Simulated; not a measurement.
## TlCl, response to strain

Base system: TlCl in the CsCl type structure (space group Pm-3m, No. 221; a = 3.769 Å). Axes: x, y, z lie along the cube axes.

Strains are applied to the cell and any free atomic positions relax; under biaxial strain the out-of-plane vector relaxes too.

Computed with Kohn–Sham DFT with the PBEsol functional, run with PAW and 420 eV plane waves, spin-orbit coupling left out.

Candidates:
(a) biaxial strain −1.25 %, plane normal [111], relaxed out of plane
(b) biaxial strain +2.50 %, plane normal [111], relaxed out of plane
(c) biaxial strain +1.25 %, plane normal [111], relaxed out of plane
(d) biaxial strain +0.42 %, plane normal [111], relaxed out of plane

Q: Order them by out-of-plane strain, highest first.

A: (a) biaxial strain −1.25 %, plane normal [111], relaxed out of plane (+1.44 %), (d) biaxial strain +0.42 %, plane normal [111], relaxed out of plane (-0.43 %), (c) biaxial strain +1.25 %, plane normal [111], relaxed out of plane (-1.19 %), (b) biaxial strain +2.50 %, plane normal [111], relaxed out of plane (-2.13 %)

No phonon test of stability was made.
